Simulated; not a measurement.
A periodic model of amorphous B69 on silicon (001): Atoms 1 to 40 are the crystal's; the lateral cell is the crystal's, and c was relaxed.

```xyz
109
Lattice="7.7358 0.0000 0.0000 0.0000 7.7358 0.0000 0.0000 0.0000 23.2337" Properties=species:S:1:pos:R:3 pbc="T T T"
Si     6.6107     2.7110    21.4667
Si     2.3169     6.4830    22.3517
Si     5.2348     2.1001     0.0691
Si     5.5288     5.9445     0.4333
Si     2.1366     6.8764     1.4592
Si     2.0378     4.4403     1.3614
Si     6.0868     0.2392     1.3225
Si     5.9761     3.8942     1.4314
Si     0.2565     7.6631     2.6865
Si     0.2018     3.8984     2.7404
Si     4.0771     7.6109     2.6549
Si     3.9544     3.8613     2.6880
Si     0.2872     1.8972     4.0007
Si     0.1483     5.7845     4.1365
Si     4.0459     1.8758     3.9870
Si     4.0753     5.7400     4.1166
Si     2.1645     1.8996     5.4244
Si     2.1286     5.7823     5.4553
Si     6.0406     1.8621     5.3209
Si     5.9818     5.7474     5.4887
Si     2.1546     7.7209     6.8034
Si     2.1606     3.8220     6.8086
Si     6.0108     7.7142     6.7696
Si     6.0481     3.7709     6.7555
Si     0.2093     7.7066     8.1313
Si     0.2148     3.8347     8.1793
Si     4.1026     7.6937     8.1479
Si     4.1356     3.7371     8.1207
Si     0.1456     1.8766     9.5121
Si     0.2671     5.8052     9.5466
Si     4.1077     1.8545     9.5686
Si     4.1658     5.6982     9.4116
Si     2.0976     1.8585    10.7936
Si     2.3080     5.7765    10.8183
Si     6.0224     1.8402    11.0034
Si     6.0164     5.7623    10.8543
Si     2.4827     0.0026    12.1591
Si     1.9917     3.7960    12.1153
Si     5.9716     7.5755    12.4094
Si     6.2326     3.8587    12.2445
B      6.8970     7.3113    15.5133
B      1.3330     7.0834    13.6713
B      6.3295     1.7972    17.2919
B      2.1390     7.5158    15.3769
B      0.4059     0.5625    14.6239
B      7.3809     5.4370    15.7780
B      2.3918     5.8467    16.2535
B      0.8078     1.9684    20.2976
B      5.9153     2.8697    14.7977
B      3.7204     0.5965    14.9564
B      6.4562     7.3293    19.8330
B      3.1808     0.2308    18.0269
B      1.8815     7.6831    20.6784
B      0.6423     0.3683    16.3856
B      3.2545     4.5900    21.7763
B      4.6235     7.1705    17.2626
B      4.0021     5.3738    14.3094
B      6.2970     4.4629    20.5380
B      0.9825     5.3130    17.1255
B      6.2430     6.7481    18.1232
B      1.2687     4.8190    15.4551
B      0.4761     5.4573    14.0421
B      4.7823     6.8649    20.7210
B      1.8894     4.1645    22.5813
B      7.1371     2.7081    15.9967
B      4.1940     1.3179    18.9429
B      4.3117     2.1311    14.2041
B      5.8342     0.6085    18.4900
B      4.9125     4.5113    15.4349
B      0.3636     1.9071    17.1722
B      1.6295     6.9987    17.3042
B      1.6709     3.5860    19.8237
B      6.8551     4.3194    19.0256
B      4.1495     0.6333    13.1924
B      3.1530     3.4974    13.7882
B      5.6942     2.1644    18.9048
B      4.3038     6.0727    22.1689
B      7.6810     2.3758    14.2753
B      6.7418     1.3238    20.0171
B      3.3460     4.1657    19.9553
B      6.2785     4.1023    16.2303
B      0.8299     6.4544    20.0734
B      5.4288     1.5138    15.7604
B      0.2840     0.3342    20.2792
B      0.8422     3.4472    21.4049
B      4.8612     3.8458    13.7491
B      3.9897     5.5421    16.4357
B      0.2824     3.8623    13.1713
B      1.4750     3.4055    14.4994
B      4.6172     4.1645    17.1576
B      0.7279     4.2544    18.4555
B      3.8544     5.8909    19.4678
B      4.0818     3.1125    18.7103
B      5.9144     3.4765    17.9226
B      4.6346     4.9777    20.8790
B      7.3545     7.0432    13.7967
B      4.7622     5.7207    18.0212
B      2.7279     2.3343    15.0940
B      2.2734     5.9383    14.5547
B      5.6505     5.7923    19.5522
B      4.5124     6.9913    14.0502
B      5.1227     7.5975    15.7227
B      1.0336     2.0464    15.5954
B      2.8963     1.9741    18.0930
B      2.2962     6.8142    19.1118
B      1.3172     2.4990    18.4514
B      0.3716     4.8059    20.1740
B      3.4611     0.0353    19.9017
B      7.5312     6.6441    17.0449
```

These are PBE, scalar-relativistic without spin-orbit coupling (plane waves to 420 eV, PAW) values and carry that method's errors.

The film was packed at random, melted and quenched on the CHGNet potential while the crystal's atoms were held, annealed with the faces free, and all was then relaxed with DFT. The hot cell started wider than the set density and was brought back towards it in steps. It is the lowest in DFT energy of 4 quenches. It is a model cell: composition and starting density were chosen by hand. No dispersion term was used.

Neighbours within Si-Si 2.64 Å, Si-B 2.34 Å, B-B 2.08 Å count as bonded.

Q: Which bonds join crystal and film, and how many per nm² of interface (two interfaces a cell)?

A: Si-B: 17 (14.2 per nm²).

Q: Give the coordination and bond lengths of the film's atoms.

A: 
The mean coordination of B is 5.70 (1 with 3, 4 with 4, 21 with 5, 33 with 6, 9 with 7, 1 with 8), the mean B-B bond is 1.801 Å (spread 0.090 Å, 188 counted) and the bond angle at B comes out as mean 99.3°, spread 29.6°.
